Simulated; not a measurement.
Consider a (001) superlattice of 6 double layers of CdS and 6 of HgS (both in the zinc blende type), in-plane lattice that of CdS; the cell holds Cd6S12Hg6 (CdS and HgS held in this type, which need not be the stable form). Offsets are the edge of HgS less that of CdS.

Levels used, each named beside its values: PBE (plane waves to 420 eV, PAW); HSE06 (plane waves to 420 eV, PAW); HSE06 with spin-orbit coupling (plane waves to 420 eV, PAW). Geometries and values that name no level are of the first. Values not marked SOC have no spin–orbit coupling. Its k-point mesh 7×7×1, Fermi–Dirac width 0.01 eV. HSE06 ran on meshes of its own (4×4×1, 5×5×4, 5×5×3, 4×4×3); its edges and gaps are taken over the mesh and over extra points off it, mostly where PBE has its edges.

### Question
Predict its period, gap and band alignment.

### Answer
- period: 36.04 Å
- in-plane lattice vector: 4.190 Å
- strain of bulk HgS held on this lattice, in plane and along the normal: -1.10 %, then +1.59 %
- PBE gap of the superlattice over the mesh and listed points off it: under 0.05 eV
- HSE06 gap of the superlattice over the mesh and listed points off it: 0.78 eV
- HSE06+SOC gap of the superlattice over the mesh and listed points off it: 0.75 eV
- valence offset with the HSE06 line-up: +0.62 eV
- conduction offset with the HSE06 line-up: -1.13 eV
- valence offset (HSE06+SOC): +0.64 eV
- conduction offset (HSE06+SOC): -1.11 eV
- alignment (HSE06+SOC): type I (straddling)
